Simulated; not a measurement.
Take Al in the fcc (Cu type) structure (space group Fm-3m, No. 225; a = 4.041 Å; relaxed with 0.1 eV smearing) as the base. Axes: x, y, z lie along the cube axes.

Calculations: PBE (plane waves to 420 eV, PAW, no SOC).

Strains are applied to the cell and any free atomic positions relax.

One change was made to it. Results:

The energy is nearly the same; the shortest interatomic distance decreases by 0.0163 Å to 2.841 Å.

**Question.** Which of these changes matches the shifts?
A) tensor shear ε_xy = +1.43 %
B) tensor shear ε_xy = +1.14 %
C) tensor shear ε_xy = +0.57 %

**Answer.** C, tensor shear ε_xy = +0.57 %. For comparison, the shortest interatomic distance in the other runs: tensor shear ε_xy = +1.43 % gives 2.817 Å; tensor shear ε_xy = +1.14 % gives 2.825 Å.

No phonon test of stability was made.

The program is a code for electronic structure.
